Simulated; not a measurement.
Start of a relaxation of cubic SrTiO3 (1 1 1) on wurtzite AlN (0 0 1) (film strained to the substrate, started from cuts of the bulks and a machine-learned relaxation; slabs Al18N18 and Sr4Ti5O12, which can lie off the formulas), prepared with a machine-learned potential:

```
CELL_PARAMETERS angstrom
      5.42176     0.00000     0.00547
      2.71088     4.69538     0.00051
     -3.36037    -1.70913    27.32347
ATOMIC_POSITIONS crystal
  Al 0.67429 0.34728 0.03769
  Al 0.35580 0.03066 0.03742
  Al 0.06223 0.63853 0.03729
  Al 0.06298 0.37871 0.13115
  Al 0.73050 0.04437 0.13086
  Al 0.39624 0.71230 0.13105
  N  0.72079 0.37057 0.11021
  N  0.38798 0.03765 0.11026
  N  0.05403 0.70436 0.11025
  N  0.09199 0.40434 0.20091
  N  0.75914 0.07110 0.20069
  N  0.42602 0.73713 0.20080
  Al 0.76873 0.41245 0.22387
  Al 0.43598 0.07895 0.22353
  Al 0.10200 0.74639 0.22364
  Al 0.14339 0.44557 0.31518
  Al 0.80829 0.11180 0.31583
  Al 0.47428 0.78080 0.31560
  N  0.79861 0.43756 0.29311
  N  0.46614 0.10374 0.29255
  N  0.13185 0.77184 0.29269
  N  0.17601 0.47029 0.38413
  N  0.83805 0.13579 0.38522
  N  0.50391 0.80689 0.38482
  Al 0.85185 0.47914 0.40574
  Al 0.51255 0.14803 0.40843
  Al 0.18285 0.81080 0.40766
  Al 0.21675 0.52074 0.50337
  Al 0.88551 0.18715 0.49586
  Al 0.56561 0.82964 0.49705
  N  0.88678 0.50330 0.47326
  N  0.54308 0.16990 0.47882
  N  0.21305 0.84038 0.47735
  N  0.20047 0.60259 0.57054
  N  0.80068 0.38109 0.56171
  N  0.69143 0.64984 0.56642
  Sr 0.89075 0.82821 0.64799
  Ti 0.49670 0.51027 0.61308
  O  0.44596 0.29560 0.65997
  O  0.37288 0.82845 0.66098
  O  0.90363 0.36987 0.66542
  Sr 0.61486 0.52471 0.73998
  Ti 0.24990 0.18410 0.69642
  O  0.11488 0.04507 0.74911
  O  0.16114 0.51451 0.74908
  O  0.63219 0.99590 0.74584
  Sr 0.32528 0.21849 0.82470
  Ti 0.97158 0.87121 0.78322
  O  0.84801 0.70756 0.83411
  O  0.80842 0.22260 0.83304
  O  0.32705 0.74685 0.83542
  Sr 0.02934 0.91400 0.90935
  Ti 0.67905 0.56699 0.87164
  O  0.51900 0.43070 0.91915
  O  0.56074 0.91344 0.92194
  O  0.04023 0.39344 0.91846
  Ti 0.38326 0.26137 0.95368
```

Level of theory: PBE (plane waves to 420 eV, PAW). Spin–orbit coupling is left out; the runs are not spin-polarised. Its k-point mesh 5×5×1, Fermi–Dirac width 0.05 eV.

Held fixed: cell quantities a, b, gamma; free forces relaxed under 0.04 eV/Å.

Q: What does it relax into, and how much energy is released?

A: The energy falls by 0.750 eV, and the end has space group P1.

```
CELL_PARAMETERS angstrom
      5.42173     0.00000     0.01768
      2.71086     4.69538     0.00892
     -3.29860    -1.69582    27.11364
ATOMIC_POSITIONS crystal
  Al 0.72238 0.34578 0.03600
  Al 0.39632 0.96903 0.03606
  Al 0.02455 0.66871 0.03596
  Al 0.08603 0.36205 0.12917
  Al 0.75231 0.02922 0.12908
  Al 0.41934 0.69474 0.12916
  N  0.74421 0.35376 0.10723
  N  0.40971 0.02059 0.10725
  N  0.07675 0.68802 0.10724
  N  0.11486 0.38739 0.19968
  N  0.78148 0.05436 0.19956
  N  0.44853 0.72009 0.19964
  Al 0.79081 0.39517 0.22195
  Al 0.45756 0.06164 0.22159
  Al 0.12378 0.72895 0.22169
  Al 0.16417 0.42819 0.31415
  Al 0.82810 0.09404 0.31456
  Al 0.49440 0.76337 0.31437
  N  0.81999 0.42038 0.29265
  N  0.48660 0.08675 0.29188
  N  0.15273 0.75451 0.29208
  N  0.19487 0.45360 0.38438
  N  0.85602 0.11878 0.38521
  N  0.52288 0.78930 0.38484
  Al 0.86945 0.46099 0.40518
  Al 0.53058 0.12981 0.40829
  Al 0.20069 0.79504 0.40746
  Al 0.22431 0.50952 0.50391
  Al 0.89993 0.16976 0.49694
  Al 0.58347 0.81150 0.49809
  N  0.90165 0.48372 0.47379
  N  0.55744 0.15376 0.48046
  N  0.22913 0.82530 0.47854
  N  0.18367 0.60954 0.57094
  N  0.77569 0.37050 0.56161
  N  0.66322 0.63811 0.56396
  Sr 0.87330 0.85084 0.65371
  Ti 0.47973 0.53318 0.61528
  O  0.43347 0.31235 0.66214
  O  0.35002 0.85342 0.66285
  O  0.88138 0.39796 0.66531
  Sr 0.59037 0.54930 0.74187
  Ti 0.22532 0.20877 0.69759
  O  0.07565 0.07865 0.74959
  O  0.12973 0.54792 0.74855
  O  0.59903 0.02287 0.74836
  Sr 0.29683 0.24363 0.82602
  Ti 0.94241 0.89758 0.78443
  O  0.82372 0.72460 0.83458
  O  0.77942 0.24386 0.83563
  O  0.29839 0.76951 0.83613
  Sr 0.00086 0.94130 0.91207
  Ti 0.64948 0.59386 0.87177
  O  0.49326 0.46455 0.92250
  O  0.52520 0.94557 0.92078
  O  0.00705 0.42927 0.92046
  Ti 0.35250 0.29001 0.95338
```
